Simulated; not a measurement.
Consider a 12-atom supercell (5.716 × 3.300 × 13.151 Å) of WSe2 in the 2H-MoS2 type structure (space group P6_3/mmc, No. 194; a = 3.300 Å, c = 13.151 Å; layered, stacked along the Cartesian z axis) at its relaxed geometry.

Computed with plane-wave PAW DFT at the r2SCAN+rVV10 level (unnamed code 500 eV), no spin-orbit coupling.

Base values:

The pressure is 0.0 GPa.

One thing is altered: one W atom is replaced by Os, atoms relaxed at fixed cell, starting from a slightly rattled geometry.

Tabulated Pauling electronegativity and covalent radius: W 2.36, 1.62 Å; Os 2.20, 1.44 Å.

### Question
What happens to the pressure?

### Answer
The pressure goes from zero to 0.8 GPa.

### Question
Estimate the effect on the largest displacement of a host atom from its site in the perfect cell.

### Answer
The largest displacement of a host atom from its site in the perfect cell amounts to 0.25 Å.

### Question
What does the calculation give for the shift of the substituted atom off its lattice site after the change?

### Answer
The shift of the substituted atom off its lattice site amounts to 0.26 Å.

Other magnetic orders, which the real material may have, were not ruled out. In so small a cell the defect repeats every few ångströms: this is an ordered compound, not a dilute defect. Seeded moments were not kept for Os on a W site. The defect cell is spin-polarised and ends with 0.0 μB.
